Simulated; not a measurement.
Reference: LiNbO3 (R-3c), PBEsol, rigid bands (plane waves, PAW, scalar-relativistic); axes and stresses refer to this cell.

```
LiNbO3
1.0
    2.59121     1.49603     4.54910
   -2.59121     1.49603     4.54910
    0.00000    -2.99207     4.54910
Li Nb O
2 2 6
Direct
  0.25000   0.25000   0.25000
  0.75000   0.75000   0.75000
  0.50000   0.50000   0.50000
  0.00000   0.00000   0.00000
  0.12961   0.37039   0.75000
  0.87039   0.62961   0.25000
  0.75000   0.12961   0.37039
  0.25000   0.87039   0.62961
  0.37039   0.75000   0.12961
  0.62961   0.25000   0.87039
```

* **hole conductivity mass**: 2.7 mₑ
* **electron mass along z**: 0.47 mₑ
* **band gap**: 2.55 eV

```csv
Change,hole conductivity mass,electron mass along z,band gap
functional r2SCAN on the same cell,2.8 mₑ,___,2.99 eV
hydrostatic pressure 15 GPa,___,0.49 mₑ,2.72 eV
hydrostatic pressure 5 GPa,2.4 mₑ,___,2.65 eV
```

### Question
Fill in the missing entries.

### Answer

- functional r2SCAN on the same cell, electron mass along z: 0.51 mₑ
- hydrostatic pressure 15 GPa, hole conductivity mass: 1.42 mₑ
- hydrostatic pressure 5 GPa, electron mass along z: 0.48 mₑ

Masses are for dilute carriers at 300 K, harmonic means over directions unless an axis is named. Spin-orbit coupling is left out unless a row names it. Stresses and pressures are the targets of the relaxation.  The structure type is held under load, also where the real crystal would transform.

LiNbO3 (R-3c) is not the form stable at room temperature and pressure; it is a metastable, high-pressure, high- or low-temperature or hypothetical form.
